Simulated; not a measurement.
# C54 TiSi2 (1 0 0) on germanium (0 0 1), Ga on 1 of 2 substrate sites at each interface (film strained to the substrate, started from cuts of the bulks and a machine-learned relaxation)

A periodic stack without vacuum, C54 TiSi2 (1 0 0) on germanium (0 0 1), Ga on 1 of 2 substrate sites at each interface (film strained to the substrate, started from cuts of the bulks and a machine-learned relaxation): substrate slab Ge22Ga2, film Si16Ti8, surface cells [[0, -1], [2, 1]] and [[-1, -1], [1, 0]], film plane (1 0 0) counted with a as the shortest axis of C54 TiSi2 (this plane is (0 1 0) in the usual setting, where b is the shortest), film strained by -4.8 and -1.5 %, outermost planes Ge/Ge and SiTi/SiTi as cut, which need not be the usual terminations and can put a slab off its formula.

The start was prepared with a machine-learned potential, and the result is one local minimum, with the in-plane cell held and forces under 0.04 eV/Å; the film can end far from its bulk form.

Method: PBE (plane waves to 420 eV, PAW). Scalar-relativistic, without spin–orbit coupling; the runs are not spin-polarised; PBE gaps are too small against experiment. Its k-point mesh 5×5×1, Fermi–Dirac width 0.05 eV.

- interface area = 33.2 Å²
- period = 27.30 Å
- gaps between the outermost planes at the two interfaces = 1.18 and 1.17 Å
- Ge–Ti contacts across the interfaces within 1.22 times the sum of covalent radii = 6, mean 2.75 Å
- Ga–Si contacts across the interfaces within 1.22 times the sum of covalent radii = 6, mean 2.74 Å
- Ge–Si contacts across the interfaces within 1.22 times the sum of covalent radii = 6, mean 2.67 Å
- Ga–Ti contacts across the interfaces within 1.22 times the sum of covalent radii = 4, mean 2.81 Å

```xyz
48
Lattice="5.7536 -0.0061 -0.2712 -0.0067 5.7536 -0.2709 -0.1504 -0.1440 27.3756" Properties=species:S:1:pos:R:3 pbc="T T T"
Ge     4.8058     5.6817     1.6823
Ge     1.9205     2.7306     1.6551
Ga     0.5107     0.7774     0.3663
Ge     3.4534     4.3912     0.0162
Ge     2.0447     5.7526     4.5236
Ge     4.9389     2.8962     4.5912
Ge     3.3920     1.4682     3.2671
Ge     0.5693     4.1838     3.2306
Ge     5.0613     5.9160     7.3176
Ge     2.1933     3.0128     7.5478
Ge     0.6833     1.4915     6.2604
Ge     3.5661     4.4237     5.9997
Ge     2.3195     6.0086    10.3078
Ge     5.2120     3.1907    10.3104
Ge     3.6975     1.6658     9.0313
Ge     0.8207     4.5265     8.9819
Ge     5.2986     6.2618    13.0403
Ge     2.4878     3.2219    13.3426
Ge     0.9603     1.7915    11.9824
Ge     3.8301     4.6655    11.7822
Ga     2.7071     5.8589    16.2396
Ge     5.6628     3.7234    16.2445
Ge     3.9861     1.9280    14.9230
Ge     1.0928     4.8451    14.6135
Si     2.3868     1.0854    19.0088
Si     0.3512     2.9267    19.1424
Si     3.3631     3.0465    20.0939
Si     5.2337     1.0521    20.0993
Si     5.3197     4.0394    21.1669
Si     3.3930     0.1815    21.4293
Si     0.3626     0.3068    17.9578
Si     2.1736     3.6049    17.7199
Si     2.5281     1.2257    23.8626
Si     0.6576     3.2209    23.8568
Si     3.4993     3.1991    24.8213
Si     5.5487     1.3696    24.9385
Si     5.4447     3.9962    25.9992
Si     3.6347     0.7025    26.2421
Si     0.5745     0.2423    22.8013
Si     2.5001     4.0999    22.5161
Ti     4.2324    -0.8902    18.8706
Ti     1.4242    -0.8098    20.3042
Ti     1.4814     2.1085    21.4521
Ti     4.2059     2.0033    17.5742
Ti     4.4713     5.1181    23.6506
Ti     1.6457     5.1670    25.0875
Ti     1.7374     2.4166    26.3744
Ti     4.4143     2.1617    22.5054
```
